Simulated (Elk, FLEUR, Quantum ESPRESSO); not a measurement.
**DyAl₂Si₂ (P-3m1, 5 atoms in the cell) computed with different codes at matched settings**

Self-consistent single point.

```
Dy(AlSi)2
1.0
    4.25015     0.00000     0.00000
   -2.12508     3.68074     0.00000
    0.00000     0.00000     6.72273
Dy Al Si
1 2 2
Direct
  0.00000   0.00000   0.00000
  0.66667   0.33333   0.35720
  0.33333   0.66667   0.64280
  0.66667   0.33333   0.73936
  0.33333   0.66667   0.26064
```
Moments meant for the start (each program seeds them in its own way; μB, in the order of the atoms Dy Al Al Si Si): 5.0 0.0 0.0 0.0 0.0.

All programs got the same cell, k-point mesh and kind of occupations, and a starting moment on Dy alone, which was 4.0 μB in FLEUR (in Elk's words: spinpol = true; swidth = 0.00367493 Ha); potentials, basis and cutoffs are each program's usual ones.

```
code                                                                                                          model  largest force (eV/Å)  size of the net moment (μB/atom)           cutoff
----------------  -------------------------------------------------------------------------------------------------  --------------------  --------------------------------  ---------------
Elk               PBEsol, all-electron FP-LAPW, Elk's shipped species files, APW+lo basis with extra local orbitals                     –                              0.91         rgkmax 8
FLEUR                                               PBEsol, all-electron FLAPW (FLEUR), scalar-relativistic valence                 0.124                              0.91  Kmax 3.8 1/bohr
Quantum ESPRESSO                                               PBEsol, SSSP 1.1.2 efficiency (PBE) pseudopotentials                 0.126                              0.92            50 Ry
```

Size of the force on each atom (eV/Å): Sizes of forces hide their directions.

```
code                Dy1    Al2    Al3    Si4    Si5
----------------  -----  -----  -----  -----  -----
FLEUR             0.000  0.019  0.019  0.124  0.124
Quantum ESPRESSO  0.000  0.012  0.012  0.126  0.126
```

A dash marks a value that a program does not give, or that is left out as unsure.

The spread over the programs that give each value: largest force within 0.002 eV/Å; size of the net moment within 0.01 μB/atom.

The starting cell comes from a database of computed structures (which also holds hypothetical and non-ambient phases and stackings), without a prior relaxation at this level. Its lattice was rescaled by a random factor within 2.5 % of one. On Elk's run: Spin-orbit coupling is off. With one magnetic atom in the cell only a parallel order is possible. With U or open f shells several self-consistent states can exist. The f electrons are in the valence without U or exact exchange, which can misplace them near the Fermi level. Spin-orbit terms, which matter for f shells, are left out. Values depend on the basis (sphere radii, cutoffs, local orbitals), which need not be converged.

Problem. Why do the programs differ, and what cannot be compared?

Solution. Differences of this kind can come from the potentials, where these differ, and from what each basis and cutoff leave unconverged. The zero of total energies and Fermi levels follows the potentials and each program's conventions, so they are not compared here. Elk and FLEUR treat all electrons, but the usual bases taken here (sphere radii, linearisation, local orbitals, empty states) were not tested for convergence, so the values are no reference for the others. Site moments depend on each program's spheres or projections; the total moment of the cell does not.

Left out of this page: unnamed code (with a known weakness of the program).
